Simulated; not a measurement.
Take NaF in the rock salt structure (space group Fm-3m, No. 225; a = 4.7012 Å) as the base. Axes: x, y, z lie along the cube axes.

Calculations: unnamed code, PBE, PAW, cutoff 420 eV, no SOC.

For the base:

```
Quantity                 Result
---------------  --------------
Band gap                6.09 eV
Volume per atom        12.99 Å³
Electron mass    0.56 mₑ (at Γ)
```

One thing is altered: biaxial strain +0.83 %, plane normal [111], relaxed out of plane (Cartesian); in-plane vectors clamped, the third vector and the atoms free.

Q: How does this affect the band gap?

A: The band gap drops by 0.08 eV to 6.01 eV.

Q: Estimate the effect on the energy relative to the base.

A: The energy grows by 0.5 meV/atom.

Q: Estimate the effect on the volume per atom.

A: The volume per atom grows by 0.14 Å³ (12.99 Å³ → 13.13 Å³).

Q: How does this affect the electron mass?

A: The electron mass becomes 0.57 mₑ (at Γ) (base: 0.56 mₑ (at Γ)).

Masses are band curvatures over ±0.01 Å⁻¹ around the edge. Gaps are Kohn–Sham eigenvalue differences; semilocal functionals usually give less than the measured gap. Stability against distortions was not tested.
